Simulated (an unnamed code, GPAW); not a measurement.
An unnamed-code input for a self-consistent single point of MgAl₃ (I4/mmm, 4 atoms in the cell) (DFT, PBEsol, plane waves, PAW files made with PBE):

Unnamed-code input:
```yaml
crystal:
  lattice:
    - [-2.004561, 2.004561, 4.037977]
    - [2.004561, -2.004561, 4.037977]
    - [2.004561, 2.004561, -4.037977]
  atoms:
    - { symbol: Mg, position_ang: [0.000000, 0.000000, 0.000000] }
    - { symbol: Al, position_ang: [0.000000, 0.000000, 4.037977] }
    - { symbol: Al, position_ang: [2.004561, 0.000000, 2.018988] }
    - { symbol: Al, position_ang: [0.000000, 2.004561, 2.018988] }
basis:
  ecutwfc: 420.0
kpoints:
  mp_grid:
    grid: [8, 8, 8]
hamiltonian:
  xc: pbesol
  pseudopotentials:
    paw: { folder: ./paw }
    kind: paw
scf:
  occupations:
    method: gaussian
    width: 0.1
output:
  forces: true
  eigenvalues: true
  stress: true
```

Question: Write the same calculation as an input for GPAW.

Answer: This is the input that was run; spellings and numerical settings could be chosen otherwise.

```python
from ase import Atoms
from ase.units import GPa
from gpaw import GPAW, PW

atoms = Atoms(['Mg', 'Al', 'Al', 'Al'],
              cell=[[-2.004561, 2.004561, 4.037977],
                    [2.004561, -2.004561, 4.037977],
                    [2.004561, 2.004561, -4.037977]],
              scaled_positions=[[0.000000, 0.000000, 0.000000],
                                [0.500000, 0.500000, 0.000000],
                                [0.250000, 0.750000, 0.500000],
                                [0.750000, 0.250000, 0.500000]],
              pbc=True)

calc = GPAW(mode=PW(850),
            xc='PBEsol',
            kpts={'size': (8, 8, 8), 'gamma': True},
            occupations={'name': 'methfessel-paxton', 'width': 0.1, 'order': 0},
            nbands=-10,
            convergence={'forces': 0.001},
            symmetry={'symmorphic': False, 'tolerance': 0.0005},
            maxiter=150,
            txt='-')

atoms.calc = calc

energy = atoms.get_potential_energy()
print('Energy (eV):', round(energy, 6))
forces = atoms.get_forces()
print('Forces (eV/Ang):')
print(forces.round(5))
stress = atoms.get_stress()
print('Stress (GPa, Voigt):', (stress / GPa).round(4))
```

Basis settings and potentials, where a program has them, do not carry over. This input uses DFT PBEsol, plane waves, GPAW PAW datasets PBEsol (made by gpaw-setup). Both were run: pressure 5.98 GPa in the unnamed code and 6.17 in GPAW. The unnamed code's pressure is the one without its finite-basis correction.

On GPAW: the starting cell comes from a database of computed structures (which also holds hypothetical and non-ambient phases and stackings), without a prior relaxation at this level. For this run, on top of that: lattice scaled by 0.98. With a pressure of about 6 GPa the cell is away from its equilibrium volume at this level.

On the unnamed code: the starting cell comes from a database of computed structures (which also holds hypothetical and non-ambient phases and stackings), without a prior relaxation at this level. For this run, on top of that: lattice scaled by 0.98. With a pressure of about 6 GPa the cell is away from its equilibrium volume at this level.
